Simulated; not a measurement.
Terminations of the (111) face of tetragonal HfO2 (a metastable polymorph) against the chemical potential of O. Δμ(O) runs from -5.11 eV (Hf-rich) to 0 (O-rich), a span set by the bulk's formation energy; reservoirs: hcp Hf, ½ O2(g). Values are surface energies in J/m², without vibrational terms. Indices refer to the primitive tetragonal cell. All atoms were relaxed, and the Hf / Hf slab rebuilt strongly, with atoms moving by up to 2.0 Å. Labels give the top and bottom planes; other terminations than these are not in the comparison.

Computed with PBE (plane waves to 420 eV, PAW).

Terminations: O / O (stoichiometric); Hf / Hf (excess 1 Hf).

### Question
Which termination is lowest at each limit, and at what surface energy?

### Answer
Hf-rich: a near tie, with Hf / Hf (excess 1 Hf) at 1.19 J/m² and O / O at 1.20 J/m², too close to rank; O-rich: O / O (stoichiometric), 1.20 J/m².
